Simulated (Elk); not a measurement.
# Convergence study of the k-point mesh for Au (Fm-3m, 1 atom in the cell)

```
CELL_PARAMETERS angstrom
      0.00000     2.03388     2.03388
      2.03388     0.00000     2.03388
      2.03388     2.03388     0.00000
ATOMIC_POSITIONS crystal
  Au 0.00000 0.00000 0.00000
```

Method of the run: PBEsol, all-electron FP-LAPW, Elk's shipped species files, APW+lo basis with extra local orbitals in Elk.

Base settings: xctype = 22; rgkmax = 7.5; stype = 3; swidth = 0.00367493 Ha; ngridk = 8 8 8; gmaxvr = 14 1/bohr; nxlo = 2; lorbcnd = true; rmtscf = 0.91; lmaxi = 3.

Only quantities that move along the ladder and can be compared are tabulated.

The starting cell has typed, rounded lattice constants, without a prior relaxation at this level. Its lattice was rescaled by up to half a per cent. Values depend on the basis (sphere radii, cutoffs, local orbitals), which need not be converged.

Steps (ngridk): 2 2 2; 3 3 3; 4 4 4; 5 5 5; 6 6 6; 8 8 8; 9 9 9; 11 11 11; 16 16 16; 18 18 18; 22 22 22.

### Question
What is the coarsest ngridk that holds the free energy within 1 meV/atom of the last step, with all finer ones?

### Answer
16 16 16; the step before is off by 4.8 meV/atom.

```csv
ngridk,free energy less the last step's (meV/atom)
2 2 2,3452.90
3 3 3,-447.56
4 4 4,212.46
5 5 5,-119.47
6 6 6,71.48
8 8 8,35.51
9 9 9,-21.61
11 11 11,-4.78
16 16 16,0.89
18 18 18,-0.12
22 22 22,0.00
```
